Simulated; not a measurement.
wurtzite GaAs, (10-10) cell, strained to GaP (GaAs held in this type, which need not be the stable form; held in plane at the lattice of GaP): strain -4.16 and -4.17 % in plane, +2.42 % along the normal after relaxing.

```yaml
crystal:
  lattice:
    - [3.88195, 0.00000, 0.00000]
    - [0.00000, 6.39576, 0.00000]
    - [0.00000, 0.00000, 7.18237]
  atoms:
    - { symbol: Ga, position: [0.00000, 0.99857, 0.00288] }
    - { symbol: As, position: [0.00000, 0.37743, 0.99040] }
    - { symbol: Ga, position: [0.50000, 0.49857, 0.16378] }
    - { symbol: As, position: [0.50000, 0.87743, 0.17627] }
    - { symbol: Ga, position: [0.50000, 0.99857, 0.50288] }
    - { symbol: As, position: [0.50000, 0.37743, 0.49040] }
    - { symbol: Ga, position: [0.00000, 0.49857, 0.66378] }
    - { symbol: As, position: [0.00000, 0.87743, 0.67627] }
```

Methods: PBE (plane waves to 420 eV, PAW); HSE06 (plane waves to 420 eV, PAW); HSE06 with spin-orbit coupling (plane waves to 420 eV, PAW). Geometries and values that name no level are of the first. Values not marked SOC have no spin–orbit coupling; PBE gaps are too small against experiment. Its k-point mesh 5×3×3, Fermi–Dirac width 0.01 eV. HSE06 ran on meshes of its own (5×3×3, 4×3×3); its edges and gaps are taken over the mesh and over extra points off it, mostly where PBE has its edges.

All levels ran on one geometry.

```csv
level,mesh,gap (eV),valence edge over the mean potential (eV),conduction edge (eV)
HSE06,5×3×3,0.83,1.90,2.73
HSE06+SOC,4×3×3,0.78,1.96,2.74
```
